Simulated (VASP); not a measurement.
CsCl: energy against volume

CsCl (CsCl type, Pm-3m, 33.785 Å³/atom and stress up to 0.02 GPa in the relaxed cell, cube axes along x, y and z) under an equal strain ε along all three axes. PBEsol in VASP (plane waves, PAW), 480 eV, 8×8×8 Γ-centred mesh, Gaussian smearing 0.05 eV; ions are relaxed, or left where forces stay under 0.02 eV/Å, within the symmetry of each cell.

Here V stands for volume and E for E less E0.

```
volume (Å³/atom)  E less E0 (meV/atom)  pressure (GPa)
----------------  --------------------  --------------
30.8342                              ?               ?
31.7977                           7.98            1.30
32.2869                           4.46            0.93
32.7811                           1.99            0.58
33.2803                           0.52            0.27
33.7845                           0.00           -0.02
34.2938                           0.35           -0.29
34.8082                           1.55           -0.54
35.3277                           3.50           -0.76
35.8524                           6.17           -0.96
```

Fit E of the 9 rows that show it with the third-order Birch-Murnaghan form, a cubic in V^(-2/3). With u = V^(-2/3) - 0.0957, the rows have u = 0.0039329, 0.0029240, 0.0019302, 0.0009515, -0.0000125, -0.0009623, -0.0018980, -0.0028198, -0.0037282. Least squares gives E = 0.002 + 88.9·u + 480322·u² + 3334629·u³. Residuals (row less fit): -0.004, 0.008, 0.003, -0.004, -0.001, -0.008, 0.009, 0.004, -0.004; standard error 0.008 (degrees of freedom: 5). Its minimum lies at u = -0.0000926, so V0 = (0.0956074)^(-3/2) = 33.83. There d²E/du² = 958800 and d³E/du³ = 2.001e7, so B0 = (4/9) × 33.83^(-7/3) × 958800 × 0.160218 = 18.4 GPa (the last factor turns the table's units into GPa), and B0' = 4 + (2/3) × 0.0956074 × (2.001e7)/958800 = 5.3. B0' rests on the cubic coefficient alone and has a standard error of 0.1 from these residuals.

Predict the withheld E at V = 30.8342 from the fit, and compare with the calculation.

u = 0.0059978, so E = 0.002 + 88.9 × 0.0059978 + 480322 × 0.0059978² + 3334629 × 0.0059978³ = 18.534 meV/atom. The calculation gives 18.54 meV/atom, 0.006 meV/atom above the prediction (0.0 % of the range of E in the table). The row lies outside the fitted rows, so this is an extrapolation. From the scatter of the fitted rows alone, a prediction at this place has a standard error of 0.037 meV/atom, so the miss is 0.2 times that.

Other structures, which can take over under pressure, weren't tried. The same form fitted to the pressure column gives B0' = 5.4; series where the two differ by over 0.4 aren't shown. Rows are the converged runs of the series near zero and its far end, less any whose ions stayed unrelaxed beside relaxed ones; series whose fitted rows scatter by over a few per cent of the range, as at a crossing or softening among them, aren't shown in this form.
